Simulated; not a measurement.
```
CELL_PARAMETERS angstrom
     17.50000     0.00000     0.00000
      0.00000    17.50000     0.00000
      0.00000     0.00000     3.85550
ATOMIC_POSITIONS crystal
  Li 0.33250 0.33250 0.00000
  F  0.32711 0.32711 0.50000
  F  0.32287 0.44282 0.00000
  Li 0.32635 0.44147 0.50000
  Li 0.32635 0.55853 0.00000
  F  0.32287 0.55718 0.50000
  F  0.32711 0.67289 0.00000
  Li 0.33250 0.66750 0.50000
  F  0.44282 0.32287 0.00000
  Li 0.44147 0.32635 0.50000
  Li 0.44201 0.44201 0.00000
  F  0.44214 0.44214 0.50000
  F  0.44214 0.55786 0.00000
  Li 0.44201 0.55799 0.50000
  Li 0.44147 0.67365 0.00000
  F  0.44282 0.67713 0.50000
  Li 0.55853 0.32635 0.00000
  F  0.55718 0.32287 0.50000
  F  0.55786 0.44214 0.00000
  Li 0.55799 0.44201 0.50000
  Li 0.55799 0.55799 0.00000
  F  0.55786 0.55786 0.50000
  F  0.55718 0.67713 0.00000
  Li 0.55853 0.67365 0.50000
  F  0.67289 0.32711 0.00000
  Li 0.66750 0.33250 0.50000
  Li 0.67365 0.44147 0.00000
  F  0.67713 0.44282 0.50000
  F  0.67713 0.55718 0.00000
  Li 0.67365 0.55853 0.50000
  Li 0.66750 0.66750 0.00000
  F  0.67289 0.67289 0.50000
```

Computed with PBE (plane waves to 420 eV, PAW). Mesh 1×1×8. No spin polarisation. One-dimensional cell, images about 11 Å apart. An idealised model, cut from the bulk lattice. It keeps the symmetry and period of its start, so it need not be a minimum against all distortions.

**Question.** Tabulate the two highest filled and two lowest empty levels along the axis, from the valence top.

**Answer.** 
```csv
k (2π/c),v2 (eV),v1 (eV),c1 (eV),c2 (eV)
0.000,-0.09,-0.04,–,–
0.042,-0.09,-0.05,–,–
0.083,-0.09,-0.07,–,–
0.125,-0.09,-0.09,–,–
0.167,-0.09,-0.08,–,–
0.208,-0.09,-0.07,–,–
0.250,-0.07,-0.05,–,–
0.292,-0.05,-0.03,–,–
0.333,-0.03,-0.01,–,–
0.375,-0.02,0.00,–,–
0.417,-0.02,0.00,–,–
0.458,-0.02,-0.02,–,–
0.500,-0.02,-0.02,–,–
```
A dash stands for levels within 1 eV of the vacuum level or above it.
